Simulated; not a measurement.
Base system: KBr in the rock salt structure (space group Fm-3m, No. 225; a = 6.7055 Å). Axes: x, y, z lie along the cube axes.

(Cell as relaxed with PBE.)

Levels (PAW): PBE (420 eV, spin-orbit coupling left out); PBEsol (420 eV, no spin-orbit coupling).

Each level relaxes its own structure.

```
base                      PBE    PBEsol
-------------------  --------  --------
volume per atom      37.69 Å³  35.12 Å³
lattice parameter a   6.706 Å   6.550 Å
band gap              4.31 eV   4.34 eV
```

Perturbation: a free-standing slab of 6 layers (12 atoms, 2 a layer) is cut normal to the z axis, with 15 Å of vacuum and the in-plane cell held at bulk.

| quantity | PBE | PBEsol |
|---|---|---|
| shortest interatomic distance | 3.305 Å | 3.235 Å |
| excess energy per area of both faces (slab less bulk energy over the cell's area: twice a surface energy) | 0.21 J/m² | 0.23 J/m² |
| band gap | 4.31 eV | 4.38 eV |
| valence-band top at Γ (three highest levels, from the VBM) | 0.00, 0.00, -0.01 eV | 0.00, 0.00, -0.01 eV |
| gap character | direct at Γ | direct at Γ |

PBE's shortest interatomic distance lies 0.070 Å above PBEsol's (2.2 %); PBE's excess energy per area of both faces lies 0.026 J/m² below PBEsol's; PBE's band gap lies 0.07 eV below PBEsol's; the two agree on the valence-band top at Γ and gap character. Neither level is exact; PBEsol is the comparison here, not a measurement.

The excess energy carries the mismatch between the slab's and the bulk's meshes. Whether these cells are dynamically stable was not tested. k-point labels follow each cell's own Brillouin zone.
